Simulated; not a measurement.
Density of states of ZrSe$_{2}$ (P-3m1) above the conduction band minimum, r2SCAN+D4 with spin-orbit coupling, rigid bands; cell volume 78.2 Å³.

(energy from edge (eV), 10⁻³ states/eV/cell): (0.006, 93.9); (0.031, 216); (0.056, 309); (0.081, 400); (0.106, 495); (0.131, 600); (0.156, 730); (0.181, 924); (0.206, 1130); (0.231, 1160); (0.256, 1190); (0.281, 1220); (0.319, 1260); (0.344, 1290); (0.369, 1320); (0.394, 1340); (0.419, 1370); (0.444, 1400); (0.469, 1440); (0.494, 1470); (0.519, 1510); (0.544, 1540); (0.569, 1590); (0.594, 1630)

**Question.** What effective density of states at 300 K does this give (∫ g(E) exp(−E/k_BT) dE, both spins, divided by the cell's size)?

**Answer.** 6.1e19 cm⁻³, a density-of-states mass of 1.80 mₑ, valleys and band degeneracy included.

Geometry: cell and atoms relaxed with r2SCAN+D4.

Formula and space group known from diffraction (Crystallography Open Database), not checked to be the room-temperature form: ZrSe2 (P-3m1).
